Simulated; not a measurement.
```
CELL_PARAMETERS angstrom
      4.05076     4.05030     0.00300
     -4.05292     4.05246    -0.01048
      0.01367    -0.00757     8.11411
ATOMIC_POSITIONS crystal
  Sr 0.00404 0.02292 0.99341
  Sr 0.99894 0.97824 0.50762
  Sr 0.49598 0.52526 0.99382
  Sr 0.50701 0.47590 0.50721
  Sn 0.50150 0.00057 0.25052
  Ti 0.50149 0.00059 0.75051
  Sn 0.00150 0.50057 0.25051
  Sn 0.00149 0.50059 0.75051
  O  0.55954 0.99147 0.99249
  O  0.44345 0.00969 0.50855
  O  0.93410 0.48644 0.99963
  O  0.06889 0.51472 0.50139
  O  0.20810 0.79366 0.21448
  O  0.23898 0.77589 0.78122
  O  0.79489 0.20750 0.28656
  O  0.76402 0.22528 0.71981
  O  0.29512 0.29353 0.21684
  O  0.27677 0.26331 0.78058
  O  0.70789 0.70762 0.28419
  O  0.72621 0.73787 0.72046
```

Calculation: PBE (plane waves to 420 eV, PAW). Scalar-relativistic, without spin–orbit coupling; the runs are not spin-polarised. Its k-point mesh 4×4×3, Fermi–Dirac width 0.01 eV.

### Question
Give the composition and order of this alloy cell, and its volume, bond lengths and gap.

### Answer
A 20-atom cell of Sr(Ti,Sn)O3 started in the perovskite structure, site fractions Ti 0.250, Sn 0.750, short-range order -0.33 in the first shell of the mixed sites (0 is random, a negative value favours unlike neighbours), space group P-1 at the end.
- volume per atom: 13.32 Å³
- O–Sr bonds: 2.772 Å on average, from 2.516 to 3.176 (38)
- Sn–Sr bonds: 3.523 Å on average, from 3.379 to 3.665 (24)
- O–Sn bonds: 2.083 Å on average, from 2.059 to 2.120 (18)
- Sr–Ti bonds: 3.480 Å on average, from 3.370 to 3.591 (8)
- check of the structure type: not passed: over a tenth of the atoms count other neighbours than the ideal type within 1.2 times their shortest bond (scaled by covalent radii), so no mixing enthalpy is given
- PBE gap over the mesh and listed points off it: 2.58 eV
